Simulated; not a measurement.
Start of a relaxation of (SiC)14/(GaN)4 zinc blende (110) superlattice on GaN (GaN held in this type, which need not be the stable form):

```
CELL_PARAMETERS angstrom
      3.21633     0.00000     0.00000
      0.00000     4.54853     0.00000
      0.00000     0.00000    27.51696
ATOMIC_POSITIONS crystal
  Si 0.00000 0.00000 0.00000
  C  0.50000 0.25000 0.00000
  Si 0.50000 0.50000 0.05473
  C  0.00000 0.75000 0.05473
  Si 0.00000 0.00000 0.10946
  C  0.50000 0.25000 0.10946
  Si 0.50000 0.50000 0.16419
  C  0.00000 0.75000 0.16419
  Si 0.00000 0.00000 0.21892
  C  0.50000 0.25000 0.21892
  Si 0.50000 0.50000 0.27365
  C  0.00000 0.75000 0.27365
  Si 0.00000 0.00000 0.32838
  C  0.50000 0.25000 0.32838
  Si 0.50000 0.50000 0.38311
  C  0.00000 0.75000 0.38311
  Si 0.00000 0.00000 0.43785
  C  0.50000 0.25000 0.43785
  Si 0.50000 0.50000 0.49258
  C  0.00000 0.75000 0.49258
  Si 0.00000 0.00000 0.54731
  C  0.50000 0.25000 0.54731
  Si 0.50000 0.50000 0.60204
  C  0.00000 0.75000 0.60204
  Si 0.00000 0.00000 0.65677
  C  0.50000 0.25000 0.65677
  Si 0.50000 0.50000 0.71150
  C  0.00000 0.75000 0.71150
  Ga 0.00000 0.00000 0.76809
  N  0.50000 0.25000 0.76809
  Ga 0.50000 0.50000 0.82653
  N  0.00000 0.75000 0.82653
  Ga 0.00000 0.00000 0.88497
  N  0.50000 0.25000 0.88497
  Ga 0.50000 0.50000 0.94341
  N  0.00000 0.75000 0.94341
```

Level of theory: PBE (plane waves to 420 eV, PAW). Spin–orbit coupling is left out. Its k-point mesh 7×5×1, Fermi–Dirac width 0.01 eV.

Held fixed: cell quantities a, b, angles; free forces relaxed under 0.02 eV/Å.

Q: What does it relax into, and how much energy is released?

A: The energy falls by 0.701 eV, and the end has space group Pmn2_1, which the start had and the run cannot lower.

```
CELL_PARAMETERS angstrom
      3.21633     0.00000     0.00000
      0.00000     4.54853     0.00000
      0.00000     0.00000    27.86757
ATOMIC_POSITIONS crystal
  Si 0.00000 0.00215 0.99835
  C  0.50000 0.23495 0.99936
  Si 0.50000 0.49218 0.05312
  C  0.00000 0.73885 0.05220
  Si 0.00000 0.99278 0.10778
  C  0.50000 0.23995 0.10822
  Si 0.50000 0.49227 0.16311
  C  0.00000 0.73959 0.16287
  Si 0.00000 0.99256 0.21802
  C  0.50000 0.23973 0.21816
  Si 0.50000 0.49244 0.27318
  C  0.00000 0.73968 0.27309
  Si 0.00000 0.99248 0.32819
  C  0.50000 0.23970 0.32825
  Si 0.50000 0.49248 0.38331
  C  0.00000 0.73970 0.38325
  Si 0.00000 0.99244 0.43832
  C  0.50000 0.23968 0.43840
  Si 0.50000 0.49256 0.49348
  C  0.00000 0.73973 0.49334
  Si 0.00000 0.99227 0.54839
  C  0.50000 0.23959 0.54863
  Si 0.50000 0.49278 0.60372
  C  0.00000 0.73995 0.60328
  Si 0.00000 0.99218 0.65838
  C  0.50000 0.23885 0.65929
  Si 0.50000 0.50215 0.71315
  C  0.00000 0.73495 0.71214
  Ga 0.00000 0.01718 0.76813
  N  0.50000 0.28540 0.76761
  Ga 0.50000 0.53390 0.82648
  N  0.00000 0.78419 0.82786
  Ga 0.00000 0.03390 0.88502
  N  0.50000 0.28419 0.88363
  Ga 0.50000 0.51718 0.94337
  N  0.00000 0.78540 0.94389
```
